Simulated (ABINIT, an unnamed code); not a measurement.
An unnamed-code input for a self-consistent single point of AuBr (P1, 8 atoms in the cell) (DFT, PBEsol, plane waves, PAW files made with PBE):

Unnamed-code input:
```yaml
crystal:
  lattice:
    - [-3.584660, 3.584660, 4.583935]
    - [3.584660, -3.584660, 4.583935]
    - [3.584660, 3.584660, -4.583935]
  atoms:
    - { symbol: Au, position: [0.875851, 0.622219, 0.748442] }
    - { symbol: Au, position: [0.368850, 0.114236, 0.234734] }
    - { symbol: Au, position: [0.883740, 0.121238, 0.255198] }
    - { symbol: Au, position: [0.877884, 0.140913, 0.757121] }
    - { symbol: Br, position: [0.436439, 0.944046, 0.498224] }
    - { symbol: Br, position: [0.701819, 0.700646, 0.005607] }
    - { symbol: Br, position: [0.301957, 0.300795, -0.007423] }
    - { symbol: Br, position: [0.053460, 0.555908, 0.508096] }
kpoints:
  mp_grid: { grid: [3, 3, 3] }
hamiltonian:
  xc: pbesol
  pseudopotentials: { paw: { folder: ./paw }, kind: paw }
scf:
  occupations: { method: fixed }
output:
  forces: true
  eigenvalues: true
  stress: true
```

Q: Give the ABINIT input for the same structure, mesh, smearing and functional.

A: This is the input that was run; spellings and numerical settings could be chosen otherwise.

```
# AuBr, JTH v2.0 PBE PAW
pp_dirpath "./"
pseudos "Au.GGA_PBE-JTH.xml, Br.GGA_PBE-JTH.xml"
acell 6.8346203051 6.8346203051 6.8346203051 Angstrom
rprim
        -0.5244856100    0.5244856100    0.6706934395
         0.5244856100   -0.5244856100    0.6706934395
         0.5244856100    0.5244856100   -0.6706934395
natom 8
ntypat 2
znucl 79 35
typat 1 1 1 1 2 2 2 2
xred
         0.8758510000    0.6222190000    0.7484420000
         0.3688500000    0.1142360000    0.2347340000
         0.8837400000    0.1212380000    0.2551980000
         0.8778840000    0.1409130000    0.7571210000
         0.4364390000    0.9440460000    0.4982240000
         0.7018190000    0.7006460000    0.0056070000
         0.3019570000    0.3007950000    0.9925770000
         0.0534600000    0.5559080000    0.5080960000
ecut 707 eV
pawecutdg 1415 eV
pawovlp -1
pawxcdev 0
ixc -116133
occopt 1
nband 38
kptopt 1
ngkpt 3 3 3
nshiftk 1
shiftk 0 0 0
nstep 80
toldfe 1.0e-09
prtwf 0
prtden 0
prtvol 1
enunit 2
```

Basis settings and potentials, where a program has them, do not carry over. This input uses DFT, PBEsol, plane waves, PAW (JTH v2.0 PBE PAW, files made for PBE).

The starting cell comes from a database of computed structures (which also holds hypothetical and non-ambient phases and stackings), without a prior relaxation at this level. For this run, on top of that: atoms moved at random.
